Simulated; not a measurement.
Junctions of BeTe and ZnSe (001), zinc blende type, 6/6 superlattices on the lattice of BeTe with an added in-plane strain; offsets are ZnSe less BeTe, HSE06 edges on the PBE line-up. Strains without a usable line-up are left out.

Methods: PBE (plane waves to 420 eV, PAW); HSE06 (plane waves to 420 eV, PAW). Geometries and values that name no level are of the first. Spin–orbit coupling is left out; with elements this heavy it can move edges by tenths of an eV. HSE06 ran on meshes of its own (5×5×4); its edges and gaps are taken over the mesh and over extra points off it, mostly where PBE has its edges.

```csv
lattice,added strain (%),valence offset (eV)
BeTe,-3,-0.78
BeTe,-1,-0.70
BeTe,0,-0.67
BeTe,1,-0.73
BeTe,3,-0.69
```

**Question.** Does y = a + b x describe these rows, with x the second column and y the third?

**Answer.** Poorly. Fitted to all rows but the one at x = -1, it gives a = -0.721 and b = 0.0137 and misses them by 0.030 (root mean square), 27 % of their range.
